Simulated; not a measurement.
# Ti, response to strain

The parent structure is Ti in the hcp (Mg type) structure (space group P6_3/mmc, No. 194; relaxed with 0.1 eV smearing).

```
Ti
1.0
    2.90164     0.00000     0.00000
   -1.45082     2.51289     0.00000
    0.00000     0.00000     4.59296
Ti
2
Direct
  0.66667   0.33333   0.75000
  0.33333   0.66667   0.25000
```

Cartesian axes are those of the cell as printed.

Strains are applied to the cell and any free atomic positions relax.

Computed with PBEsol (plane waves to 420 eV, PAW, scalar-relativistic without spin-orbit coupling).

Candidates:
(a) uniaxial strain ε_xx = +0.50 %
(b) uniaxial strain ε_xx = −1.50 %
(c) uniaxial strain ε_xx = −3.00 %

Notes on the quantities. energy relative to the base: free energy F.

**Question.** Order them by energy relative to the base, highest first.

**Answer.** (c) uniaxial strain ε_xx = −3.00 % (+8.4 meV/atom), (b) uniaxial strain ε_xx = −1.50 % (+2.0 meV/atom), (a) uniaxial strain ε_xx = +0.50 % (+0.2 meV/atom)

Stability against distortions was not tested. The final runs are not spin-polarised.

The program is a first-principles code.
